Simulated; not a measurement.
Consider this model of liquid or glassy (it is in mid-quench) In8Ga8Zn8O32. The frame is taken from the quench, at a set temperature of 1035 K (mean kinetic temperature of the ramp that ends there 1299 K), run with the CHGNet potential and a short-range wall. O atoms were pushed apart under 1.9 Å during the dynamics, to hinder bonds among them. The volume is set by the preparation, not predicted. It is a model cell: composition and starting density were chosen by hand, and all elements were melted together. Levels lie close to the Fermi energy in this frame, and no moments were tried. The stretch lasted under a few ps.

```xyz
56
Lattice="9.1331 0.0000 0.0000 0.0000 9.1331 0.0000 0.0000 0.0000 9.1331" Properties=species:S:1:pos:R:3 pbc="T T T"
In     3.9293     3.1734     4.5402
In     3.2443     6.1567     2.3306
In     4.7271     0.2063     1.9579
In     0.9868     8.4888     0.4181
In     1.4007     3.1815     1.6933
In     7.6780     4.1112     3.1159
In     7.6909     2.0097     8.9389
In     2.2505     0.0427     4.7536
Ga     8.5343     5.4280     0.1470
Ga     4.6627     3.5649     1.3707
Ga     2.2155     1.7950     8.1545
Ga     6.7040     8.1176     8.0471
Ga     5.2835     2.1117     7.5372
Ga     2.5235     6.2508     5.7093
Ga     3.7410     8.0032     8.1482
Ga     8.2546     6.0961     6.0635
Zn     0.1882     6.7924     3.1576
Zn     8.8687     0.7689     6.7815
Zn     5.1698     6.8277     4.9996
Zn     6.1278     6.9515     1.7939
Zn     8.2737     0.9599     3.0535
Zn     5.7685     4.8610     7.7151
Zn     2.4231     5.1071     8.7035
Zn     0.6586     3.5303     5.9374
O      1.9027     7.0079     3.9774
O      3.8646     0.8674     8.2881
O      7.7926     5.0266     7.5780
O      0.1024     0.2731     4.8849
O      8.3812     5.5877     4.3636
O      5.4625     7.9261     0.1257
O      6.7500     0.7635     7.2432
O      1.0033     1.5118     0.6792
O      3.7089     5.2186     4.9164
O      9.0312     2.6411     3.4218
O      7.7808     6.2446     2.1220
O      2.3203     2.5230     6.0330
O      3.5630     6.1811     7.5032
O      3.6198     8.0747     5.8158
O      6.6542     7.1508     6.2190
O      8.3494     7.3920     8.4277
O      3.1376     1.4419     3.4334
O      4.7426     7.4976     3.0866
O      8.8722     8.5615     2.3849
O      3.1708     3.8819     2.4842
O      1.2908     0.0998     7.7819
O      5.6599     2.9215     9.0682
O      5.5799     3.5818     2.9551
O      4.6781     5.3652     0.8185
O      9.1113     2.4859     7.5192
O      3.0202     8.0321     1.0025
O      2.9456     3.3950     9.0253
O      6.9337     0.8200     1.5309
O      4.9994     3.5983     6.6372
O      1.1608     5.9249     0.8140
O      8.3968     3.6341     1.0680
O      1.1133     5.3607     6.4973
```

All values below come from PBE, scalar-relativistic without spin-orbit coupling (plane waves to 420 eV, PAW). Sampling: the zone centre alone; Fermi-Dirac width 0.1 eV; no spin polarisation. One k-point is coarse where levels lie close to the Fermi energy, as here: forces can move by some tenths of an eV/Å on a denser mesh.

Task: What static pressure (without the ions' kinetic part) does the frame have on this sampling and cutoff?

Result: 0.63 GPa

Task: Predict the force on each atom.

Result: 
```tsv
atom	Fx	Fy	Fz
In1	-0.41	0.19	0.42
In2	-0.37	0.14	0.03
In3	-0.78	0.97	-0.32
In4	-1.77	-1.50	3.36
In5	-0.62	-0.33	0.85
In6	-1.94	0.32	-1.27
In7	0.57	0.56	2.60
In8	-1.16	1.16	-0.32
Ga9	-0.09	1.06	0.83
Ga10	-0.27	0.99	-1.17
Ga11	-0.93	0.78	-0.79
Ga12	1.94	-0.05	-2.45
Ga13	-1.95	-3.32	-0.64
Ga14	0.01	0.98	1.21
Ga15	-0.15	-0.12	0.26
Ga16	0.24	0.07	2.43
Zn17	-0.37	1.28	-0.23
Zn18	0.24	-1.16	-2.33
Zn19	-0.61	0.45	0.14
Zn20	-0.24	-0.91	-0.67
Zn21	0.23	0.57	0.72
Zn22	0.11	1.26	1.00
Zn23	0.52	1.45	-1.38
Zn24	0.57	-0.46	0.36
O25	0.04	0.16	-0.62
O26	1.27	-0.28	-0.72
O27	-1.23	-0.79	0.50
O28	0.29	-0.09	0.94
O29	0.11	-0.71	1.09
O30	-1.27	0.02	0.32
O31	-0.20	0.32	0.76
O32	0.13	-0.66	-0.28
O33	2.19	0.09	-1.79
O34	1.01	0.58	0.98
O35	-0.25	-1.97	-2.20
O36	0.34	-0.93	0.12
O37	-0.18	1.02	0.76
O38	-0.02	-0.49	0.80
O39	-0.19	-0.05	0.25
O40	0.63	0.31	0.70
O41	1.31	-1.09	-0.39
O42	1.13	-0.04	0.54
O43	1.87	-2.18	-1.57
O44	-1.68	1.07	0.88
O45	1.28	-0.02	-2.95
O46	1.88	0.41	1.40
O47	1.69	-0.48	1.77
O48	0.58	0.66	0.39
O49	0.24	0.97	-0.70
O50	-0.13	0.18	-0.46
O51	-0.74	-1.92	0.23
O52	-1.03	0.24	0.22
O53	-0.33	-0.88	-2.72
O54	-0.23	-0.33	-0.02
O55	0.21	1.81	-0.80
O56	-1.53	0.71	-0.07
```
(forces in eV/Å)
